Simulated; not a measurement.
## (AlP)7/(ZnSe)7 wurtzite (11-20) superlattice on ZnSe (AlP and ZnSe held in this type, which need not be the stable form)

A (11-20) superlattice of 7 layers of AlP and 7 of ZnSe (both in the wurtzite type), in-plane lattice that of ZnSe; the cell holds Al14P14Zn14Se14 (AlP and ZnSe held in this type, which need not be the stable form). Offsets are the edge of ZnSe less that of AlP.

Levels used, each named beside its values: PBE (plane waves to 420 eV, PAW); HSE06 (plane waves to 420 eV, PAW); HSE06 with spin-orbit coupling (plane waves to 420 eV, PAW). Geometries and values that name no level are of the first. Values not marked SOC have no spin–orbit coupling; PBE gaps are too small against experiment. Its k-point mesh 4×4×1, Fermi–Dirac width 0.01 eV. HSE06 ran on meshes of its own (3×3×1, 3×3×5); its edges and gaps are taken over the mesh and over extra points off it, mostly where PBE has its edges.

* **period**: 27.48 Å
* **in-plane lattice vector**: 7.010 Å
* **strain of bulk AlP held on this lattice, in plane and along the normal**: +4.11 and +4.15 %, then -2.16 %
* **PBE gap of the superlattice over the mesh and listed points off it**: 1.49 eV
* **HSE06 gap of the superlattice over the mesh and listed points off it**: 2.44 eV
* **HSE06+SOC gap of the superlattice over the mesh and listed points off it**: 2.41 eV
* **valence offset, ZnSe less AlP (PBE)**: -0.33 eV
* **valence offset, ZnSe less AlP (HSE06 edges on the PBE line-up)**: -0.51 eV

```
CELL_PARAMETERS angstrom
      7.01030     0.00000     0.00000
      0.00000     6.64665     0.00000
      0.00000     0.00000    27.47506
ATOMIC_POSITIONS crystal
  Al 0.99386 0.00222 0.00134
  P  0.99111 0.36706 0.99992
  Al 0.67280 0.50222 0.00134
  P  0.67556 0.86706 0.99992
  Al 0.50204 0.99603 0.06830
  P  0.49207 0.36751 0.06812
  Al 0.16463 0.49603 0.06830
  P  0.17460 0.86751 0.06812
  Al 0.00100 0.99615 0.13751
  P  0.99350 0.36781 0.13771
  Al 0.66567 0.49615 0.13751
  P  0.67317 0.86781 0.13771
  Al 0.50101 0.99606 0.20685
  P  0.49353 0.36774 0.20685
  Al 0.16566 0.49606 0.20685
  P  0.17313 0.86774 0.20685
  Al 0.00100 0.99615 0.27620
  P  0.99350 0.36781 0.27600
  Al 0.66567 0.49615 0.27620
  P  0.67317 0.86781 0.27600
  Al 0.50204 0.99603 0.34541
  P  0.49207 0.36751 0.34559
  Al 0.16463 0.49603 0.34541
  P  0.17460 0.86751 0.34559
  Al 0.99386 0.00222 0.41236
  P  0.99111 0.36706 0.41379
  Al 0.67280 0.50222 0.41236
  P  0.67556 0.86706 0.41379
  Zn 0.51268 0.99643 0.48194
  Se 0.50079 0.38001 0.48558
  Zn 0.15399 0.49643 0.48194
  Se 0.16588 0.88001 0.48558
  Zn 0.99676 0.00850 0.55969
  Se 0.00285 0.38248 0.55954
  Zn 0.66991 0.50850 0.55969
  Se 0.66381 0.88248 0.55954
  Zn 0.49895 0.00823 0.63325
  Se 0.50105 0.38247 0.63304
  Zn 0.16771 0.50823 0.63325
  Se 0.16562 0.88247 0.63304
  Zn 0.99928 0.00805 0.70685
  Se 0.00081 0.38236 0.70685
  Zn 0.66739 0.50805 0.70685
  Se 0.66586 0.88236 0.70685
  Zn 0.49895 0.00823 0.78045
  Se 0.50105 0.38247 0.78067
  Zn 0.16771 0.50823 0.78045
  Se 0.16562 0.88247 0.78067
  Zn 0.99676 0.00850 0.85402
  Se 0.00285 0.38248 0.85417
  Zn 0.66991 0.50850 0.85402
  Se 0.66381 0.88248 0.85417
  Zn 0.51268 0.99643 0.93177
  Se 0.50079 0.38001 0.92813
  Zn 0.15399 0.49643 0.93177
  Se 0.16588 0.88001 0.92813
```
